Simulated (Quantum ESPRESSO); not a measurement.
## σxx against uniaxial strain in zinc-blende SiC (space group 216): C11 (Quantum ESPRESSO, PBEsol)

```
CELL_PARAMETERS angstrom
      0.00000     2.17852     2.17852
      2.14585     0.00000     2.17852
      2.14585     2.17852     0.00000
ATOMIC_POSITIONS crystal
  Si 0.00000 0.00000 0.00000
  C  0.75000 0.75000 0.75000
```

Level of theory: PBEsol, GBRV 1.5 ultrasoft (PBESOL) pseudopotentials (plane waves; Quantum ESPRESSO). Settings: ecutwfc = 52 Ry; ecutrho = 260 Ry; occupations = smearing; smearing = fd; degauss = 0.000734986 Ry; potentials = {Si: si_pbesol_v1.uspp.F.UPF, C: c_pbesol_v1.2.uspp.F.UPF}; K_POINTS = automatic 14 14 14 0 0 0; conv_thr = 1e-10 Ry. The cell above is the first row's. The rows stretch one cube axis (x) by the strain ε and hold the other two. Stress is positive in tension. In all rows fractional positions and the k mesh are held.

| ε (%) | σxx (GPa) |
|---|---|
| -1.5 | -5.88 |
| -1.0 | -3.90 |
| -0.5 | -1.94 |
| 0.0 | 0.02 |
| 0.5 | 1.96 |
| 1.0 | 3.89 |
| 1.5 | 5.82 |
| 2.0 | ? |

Fit σxx of the 7 rows that show it with a parabola. Least squares gives σxx = 0.017 + 3.8986·ε - 0.0210·ε². Residuals (row less fit): -0.002, 0.003, -0.002, 0.003, -0.001, -0.005, 0.002; standard error 0.004 (degrees of freedom: 4). The slope at ε = 0, 3.8986 GPa per cent, gives C11 ≈ 100 × 3.8986 = 390 GPa, for the static lattice.

### Question
Estimate the missing σxx (ε = 2.0); what did the run itself give?

### Answer
σxx = 0.017 + 3.8986 × 2.0 - 0.0210 × 2.0² = 7.730 GPa. The calculation gives 7.73 GPa, which the fit meets to the printed digits. The row lies outside the fitted rows, so this is an extrapolation. From the scatter of the fitted rows alone, a prediction at this place has a standard error of 0.007 GPa, so the miss is 0.0 times that.

Carrying the step between the two nearest rows on in a straight line would have given 7.75, off by 0.02; series whose last step already gives the withheld value aren't shown. The reference cell has the volume at which an earlier scan in this program and functional put its minimum by a fit. This is the 3C polytype. The runs keep the symmetry of the cell, so they don't test it for distortions. The unstrained cell stands at a pressure of -0.02 GPa, and the constants belong to that pressure. By symmetry this strain leaves no force on the atoms; the largest in the rows is 0.000 eV/Å. Cutoffs and mesh are single choices, not tested for convergence of this quantity. Series with a scatter that would blur these digits, or in which a gap closes, are not shown. Strain series were run only where this level's volume lies within 10 % of a first guess from the measured size.
